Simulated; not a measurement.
Start from ZnSiP₂ in the chalcopyrite structure (space group I-42d, No. 122; a = 5.3529 Å, c = 10.4456 Å).

Levels (PAW, earlier PAW set): PBEsol (420 eV, without spin-orbit coupling); PBEsol+SOC (420 eV, noncollinear with spin-orbit coupling).

The geometry is relaxed with PBEsol.

| Item | Result |
|---|---|
| PBEsol lowest conduction level above the VBM at special points | Γ 1.16 eV; M 1.36 eV; S₀ 1.53 eV; S 1.53 eV |
| PBEsol hole mass | 0.16 mₑ along c, 0.37 mₑ across (at Γ) |
| PBEsol valence-band top at Γ | 0.00, -0.12, -0.12 eV |
| PBEsol gap character | direct at Γ |

Problem. Predict the lowest conduction level above the VBM at special points, hole mass, valence-band top at Γ and gap character from PBEsol+SOC.

Solution. The lowest conduction level above the VBM at special points becomes Γ 1.16 eV; M 1.36 eV; S₀ 1.52 eV; S 1.52 eV (PBEsol: Γ 1.16 eV; M 1.36 eV; S₀ 1.53 eV; S 1.53 eV); the hole mass changes from 0.16 mₑ along c, 0.37 mₑ across (at Γ) to 0.17 mₑ along c, 0.36 mₑ across (at Γ); the valence-band top at Γ (three highest Kramers pairs, from the VBM) changes from 0.00, -0.12, -0.12 eV to 0.00, -0.11, -0.15 eV; the gap character stays direct at Γ.

Single points use the geometry relaxed with PBEsol. The spin-orbit shifts are approximate. Effective masses come from finite differences of ±0.01 Å⁻¹. No phonon test of stability was made.
